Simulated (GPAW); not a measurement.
## A short convergence ladder for AgCl (Fm-3m, 2 atoms in the cell)

```xyz
2
Lattice="0.0000 2.7611 2.7611 2.7611 0.0000 2.7611 2.7611 2.7611 0.0000" Properties=species:S:1:pos:R:3 pbc="T T T"
Ag     0.0000     0.0000     0.0000
Cl     2.7611     2.7611     2.7611
```

Base method: PBE, GPAW PAW datasets PBE (gpaw-data 1.0.1) (plane waves; GPAW 25.7.0).

Base settings: mode = pw; ecut = 550 eV; xc = PBE; kpts = 6 6 6; mesh shift (steps) = 0 0 0; occupations.name = fermi-dirac; occupations.width = 0.02 eV; nbands = -8; convergence.forces = 0.001 eV/Å; convergence.bands = -6.

Core times come from one kind of shared machine, to one figure; runs under 30 s give none.

**Zone-centre phonons against the cutoff**

In this ladder: occupations.width = 0 eV; symmetry.symmorphic = default; symmetry.tolerance = default; convergence.density = 1e-05 e/electron; symmetry.point_group = false; displacement = 0.02 Å.

The mesh stays at the base's, so the ladder's end is converged at best in this setting alone.

Frequencies are those of the unrelaxed cell, without the LO-TO term of polar crystals.

Only quantities that move along the ladder and can be compared are tabulated.

```csv
ecut,highest zone-centre frequency (cm⁻¹),core time / last (rough)
275 eV,113.3,0.3
330 eV,116.1,0.7
470 eV,115.1,0.6
550 eV,114.6,1
```

Coarsest ecut that holds the highest zone-centre frequency within 1 cm⁻¹: not settled: the last two steps still differ by 0.6 cm⁻¹ (taken before rounding), over half the tolerance, so the ladder does not show it.

On the base run: the starting cell has typed, rounded lattice constants, without a prior relaxation at this level. Its lattice was rescaled by up to half a per cent.
